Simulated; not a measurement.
```
CELL_PARAMETERS angstrom
      0.00000     5.39382     5.39382
      5.39382     0.00000     5.39382
      5.39382     5.39382     0.00000
ATOMIC_POSITIONS crystal
  Ga 0.96520 0.01160 0.01160
  Ga 0.99927 0.00218 0.49927
  Ga 0.99927 0.49927 0.00218
  Ga 0.99927 0.49927 0.49927
  Ga 0.51160 0.01160 0.01160
  Ga 0.51160 0.01160 0.46520
  Ga 0.51160 0.46520 0.01160
  Ga 0.50218 0.49927 0.49927
  P  0.12549 0.12451 0.12451
  P  0.12549 0.12451 0.62549
  P  0.12549 0.62549 0.12451
  P  0.12500 0.62500 0.62500
  N  0.62500 0.12500 0.12500
  P  0.62451 0.12451 0.62549
  P  0.62451 0.62549 0.12451
  P  0.62451 0.62549 0.62549
```

The mixing enthalpy is taken against the end members in the zinc blende type (which need not be the stable form of GaN), relaxed in the same cell and mesh.

Level of theory: PBE (plane waves to 420 eV, PAW). No spin–orbit coupling; PBE gaps are too small against experiment. Its k-point mesh 4×4×4, Fermi–Dirac width 0.01 eV.

Task: Give the composition and order of this alloy cell, and its volume, bond lengths, mixing enthalpy and gap.

Result: A 16-atom cell of Ga(P,N) started in the zinc blende structure, site fractions P 0.875, N 0.125, short-range order -0.14 in the first shell of the mixed sites (0 is random, a negative value favours unlike neighbours), space group F-43m at the end, an ordered arrangement that its symmetry holds.
| Item | Value |
|---|---|
| volume per atom | 19.62 Å³ |
| Ga–P bonds | 2.370 Å on average, from 2.334 to 2.414 (28) |
| Ga–N bonds | 2.119 Å on average, from 2.119 to 2.119 (4) |
| mixing enthalpy per site of the mixed sublattice | 184 meV |
| departure of the mean lattice parameter from Vegard's line | under 0.15 %, inside the noise of the relaxations |
| PBE gap over the mesh and listed points off it | closed or nearly so |
